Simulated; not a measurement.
A periodic model of molten C$_{60}$B$_{6}$: The frame is taken from the liquid, at a set temperature of 4300 K (mean kinetic temperature of the stretch 4092 K), run with the CHGNet potential and a short-range wall. The volume is set by the preparation, not predicted. It is a model cell: composition and starting density were chosen by hand, and all elements were melted together. The stretch lasted under a few ps.

```
CELL_PARAMETERS angstrom
      8.14497     0.00000     0.00000
      0.00000     8.14497     0.00000
      0.00000     0.00000     8.14497
ATOMIC_POSITIONS crystal
  C  0.95717 0.54892 0.53047
  C  0.68796 0.83365 0.32219
  C  0.00375 0.47199 0.82812
  C  0.16384 0.79441 0.57341
  C  0.09262 0.23445 0.51863
  C  0.57110 0.93776 0.63424
  C  0.42641 0.82942 0.36500
  C  0.78180 0.47898 0.50777
  C  0.62742 0.00537 0.35481
  C  0.75271 0.05809 0.86791
  C  0.34965 0.29279 0.32806
  C  0.25824 0.47476 0.68888
  C  0.04126 0.41047 0.96986
  C  0.32717 0.56791 0.49628
  C  0.01838 0.10557 0.68496
  C  0.30431 0.77011 0.46149
  C  0.44683 0.88075 0.70992
  C  0.04287 0.52359 0.13045
  C  0.06023 0.39780 0.62286
  C  0.39650 0.01616 0.18663
  C  0.08703 0.73801 0.95414
  C  0.28189 0.22627 0.47776
  C  0.11651 0.98790 0.81414
  C  0.90151 0.89065 0.25348
  C  0.86278 0.96924 0.94942
  C  0.13348 0.25722 0.03952
  C  0.53675 0.57325 0.14583
  C  0.66016 0.20591 0.28486
  C  0.61331 0.64066 0.83742
  C  0.03760 0.07866 0.47783
  C  0.68060 0.02577 0.52831
  C  0.01329 0.90663 0.92480
  C  0.30402 0.93690 0.06760
  C  0.23960 0.46241 0.32928
  C  0.00417 0.69793 0.59123
  C  0.01316 0.01804 0.33292
  C  0.54763 0.46550 0.86581
  C  0.62886 0.54682 0.56672
  C  0.30210 0.77504 0.98422
  C  0.44569 0.99860 0.32023
  C  0.65289 0.37497 0.98275
  C  0.07078 0.48937 0.29421
  C  0.33422 0.24601 0.83914
  C  0.96952 0.33694 0.35491
  C  0.79528 0.64697 0.02295
  C  0.55498 0.39779 0.12182
  C  0.89722 0.04825 0.10169
  C  0.50286 0.26047 0.21914
  C  0.82831 0.99180 0.55808
  C  0.19050 0.14486 0.89613
  C  0.77790 0.50959 0.93075
  C  0.69823 0.18860 0.96584
  C  0.68040 0.74682 0.09269
  C  0.74087 0.12565 0.12402
  C  0.99046 0.64706 0.08379
  C  0.86169 0.10758 0.71658
  C  0.62263 0.67054 0.67036
  C  0.47680 0.52941 0.45964
  C  0.39864 0.40363 0.78288
  C  0.78824 0.33266 0.40725
  B  0.28285 0.80287 0.78135
  B  0.07465 0.70237 0.77328
  B  0.31449 0.25535 0.65737
  B  0.55504 0.68433 0.29872
  B  0.02970 0.17916 0.15476
  B  0.48962 0.70447 0.04124
```

Level of theory: PBE, scalar-relativistic without spin-orbit coupling (plane waves to 420 eV, PAW). Sampling: one k-point at (1/4, 1/4, 1/4); Fermi-Dirac width 0.1 eV; no spin polarisation.

### Question
What static pressure (without the ions' kinetic part) does the frame have on this sampling and cutoff?

### Answer
6.00 GPa

### Question
Give the DFT forces beside those of the CHGNet potential, and the mean absolute difference of the components.

### Answer

```
atom     Fx      Fy      Fz  Fx CHGNet  Fy CHGNet  Fz CHGNet
----  -----  ------  ------  ---------  ---------  ---------
C1    -1.01   -3.52   -1.39      -0.98      -2.14       1.88
C2     5.20    0.51   -4.09       4.91       0.72      -3.74
C3    -1.85    1.02   -5.40      -2.27       1.05      -3.81
C4    -1.25   -2.12   -0.14       0.29       0.12       0.69
C5     0.67    5.39   -1.67       0.40       3.30      -1.33
C6    -0.78    1.00    1.28      -2.00      -0.59       1.49
C7    -3.76   -2.79    0.97      -3.10      -2.58       1.59
C8     0.09   -1.54   -1.55      -0.21      -1.41      -1.69
C9    -1.40    3.10    0.54      -0.89       2.93       1.05
C10    1.63    4.51   -5.98       0.96       3.85      -5.14
C11   -0.33    3.25    0.21      -1.53       3.92       0.98
C12    0.85    0.62   -4.30      -0.19       0.36      -4.57
C13    4.70   -3.97    8.43       3.90      -3.09       5.36
C14   -6.88    0.28   -0.17      -5.17       0.51      -1.06
C15    5.09   -3.35    0.90       3.47      -1.94      -0.27
C16   -1.93   -3.43    1.25      -1.80      -4.21       1.63
C17   -0.14   -0.12   -0.56      -0.07       0.17      -0.47
C18    4.49  -14.73    2.69       4.23     -12.29       1.61
C19    0.99    3.13    3.33       1.19       3.91       3.69
C20   -7.34    0.52  -16.31      -7.11       0.02     -15.69
C21   -0.18    2.60    3.78      -1.17       2.18       2.05
C22   -0.12    0.40   -0.46       0.39      -0.09      -0.11
C23    2.94    5.17   -1.00       2.09       4.93      -1.05
C24    1.01    1.94   -0.10       0.72       2.91       0.43
C25    0.29   -1.83    1.30       1.29      -1.96       1.62
C26   -1.22    0.61   -5.71       0.07       0.31      -4.57
C27   -0.82   -2.11    3.26      -0.66      -2.51       2.86
C28    3.29   -2.89   -1.03       3.17      -3.87      -0.12
C29   -1.68   -3.57   -0.06      -1.52      -2.65      -0.01
C30   -2.13   -2.00    4.79      -2.19      -1.85       4.27
C31   -8.06   -2.28   -1.66      -6.02      -0.95      -0.80
C32    2.65   -3.67   -2.94       2.29      -2.89      -1.83
C33    1.69    1.47    1.39       2.39       0.44       1.22
C34    2.77   -0.36    2.68       2.01      -1.06       2.08
C35    3.57    4.79    2.06       2.44       1.78       1.13
C36   -0.76   -2.52   -4.95      -1.32      -2.00      -3.52
C37   -2.79    1.12   -3.13      -1.07       0.61      -2.43
C38    0.05   -1.19   -5.00       0.09      -1.27      -2.58
C39   -0.64    2.31   -0.34      -0.18       2.53       0.02
C40    6.52   -4.48   12.64       5.76      -3.41      11.88
C41    1.34   -2.99   -4.64       1.63      -2.35      -3.75
C42   -0.37   -4.18    3.69       1.63      -3.93       1.48
C43   -2.02   -3.56   -2.01      -1.12      -2.30      -0.90
C44   -0.83   -2.33   -3.19      -0.31      -2.42      -1.62
C45    3.99    0.89    2.46       5.41       0.74       2.63
C46   -1.22    2.25    2.16      -1.34       1.79       1.44
C47   -3.18   -4.09    4.69      -2.89      -3.00       4.47
C48   -2.74    3.32    2.43      -1.98       3.30       2.41
C49    7.67    1.70    5.00       5.99       2.84       4.40
C50    3.87    1.48    2.85       2.84       0.84       1.62
C51    0.88   -0.29   -2.03      -0.31      -0.46      -1.63
C52   -1.01    0.78    3.19      -1.04       0.65       3.06
C53   -2.59    1.20    1.11      -2.15       0.36       2.42
C54   -0.70    5.52    1.46      -1.33       4.53       0.50
C55   -7.67   19.17   -6.62      -7.34      15.69      -6.69
C56   -6.33   -3.65   -0.49      -4.67      -3.35      -2.47
C57   -0.29    1.98    3.92      -0.55       1.72       2.97
C58    9.23   -0.19    0.00       6.91       1.21      -0.96
C59   -1.38    0.25    3.01      -0.58      -0.38       1.69
C60    1.67    1.36   -2.02       1.56       0.15      -1.97
B61    1.58    3.63   -0.62       1.36       3.12      -1.28
B62   -1.11   -3.77   -2.55      -0.79      -4.25      -1.68
B63    1.89    0.08   -0.87       1.56       0.78      -0.94
B64   -1.23    0.46    3.70      -1.18       1.23       1.48
B65   -1.75   -2.03    6.09      -2.52      -1.96       4.94
B66   -1.09    1.75   -4.28      -1.42       1.67      -4.35
```
(forces in eV/Å)
Mean absolute difference 0.755 eV/Å against an r.m.s. DFT component of 3.81 eV/Å.
